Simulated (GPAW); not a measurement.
## Short convergence ladders for ZrB2 (P6/mmm, 3 atoms in the cell)

```
ZrB2
1.0
    1.59292    -2.75903     0.00000
    1.59292     2.75903     0.00000
    0.00000     0.00000     3.54765
Zr B
1 2
Direct
  0.00000   0.00000   0.00000
  0.33333   0.66667   0.50000
  0.66667   0.33333   0.50000
```

Base method: PBE, GPAW PAW datasets PBE (gpaw-data 1.0.1) (plane waves; GPAW).

Base settings: mode = pw; ecut = 900 eV; xc = PBE; kpts = 6 6 4; mesh shift (steps) = 0 0 0; occupations.name = fermi-dirac; occupations.width = 0.1 eV; nbands = -9; symmetry.symmorphic = false; symmetry.tolerance = 0.0005.

The count of work is k-points × plane waves × bands × iterations; it is no time. 

**The force threshold of a relaxation**

On ZrB₂ (P6mm, 3 atoms in the cell): one atom moved by 0.15 angstrom.

In this ladder: convergence.density = 1e-05 e/electron; optimizer = BFGS.

The mesh stays at the base's, so the ladder's end is converged at best in this setting alone.

Only quantities that move along the ladder and can be compared are tabulated.

```csv
fmax,free energy less the last step's (meV/atom),largest force left (eV/Å),relaxation steps
0.2 eV/Å,0.13,0.1003,2
0.1 eV/Å,0.00,0.0003,3
0.05 eV/Å,0.00,0.0003,3
0.03 eV/Å,0.00,0.0003,3
0.02 eV/Å,0.00,0.0003,3
0.01 eV/Å,0.00,0.0003,3
0.005 eV/Å,0.00,0.0003,3
0.002 eV/Å,0.00,0.0003,3
0.001 eV/Å,0.00,0.0003,3
```

Coarsest fmax that holds the free energy within 0.05 meV/atom of the last step, with all finer ones: 0.1 eV/Å; the step before is off by 0.13 meV/atom.

Coarsest fmax that holds the largest force left within 0.02 eV/Å of the last step, with all finer ones: 0.1 eV/Å; the step before is off by 0.10 eV/Å.

**The size of a vacancy's supercell**

On ZrB₂ (P6/mmm, 6 atoms in the cell), and larger cells.

Steps: 2 x 1 x 1 supercell, one B atom taken out, nothing relaxed; 2 x 2 x 1 supercell, one B atom taken out, nothing relaxed; and so on, with the mesh thinned in proportion.

Only quantities that move along the ladder and can be compared are tabulated.

| atoms | energy of the cell with the vacancy less the whole one (holds the removed atom on the program's zero: only its change counts) (eV) | count of work / last |
|---|---|---|
| 6 | 10.409 | 0.27 |
| 12 | 10.479 | 0.36 |
| 24 | 10.397 | 1.0 |

Smallest size that holds the energy of the cell with the vacancy less the whole one (holds the removed atom on the program's zero: only its change counts) within 0.05 eV: not settled: the last two steps still differ by 0.082 eV, over half the tolerance, so the ladder does not show it.

On the base run: the starting cell has typed, rounded lattice constants, without a prior relaxation at this level. Its lattice was rescaled by up to half a per cent. Without a gap this mesh is coarse (it stands for a supercell whose shortest vector is 14 Å).
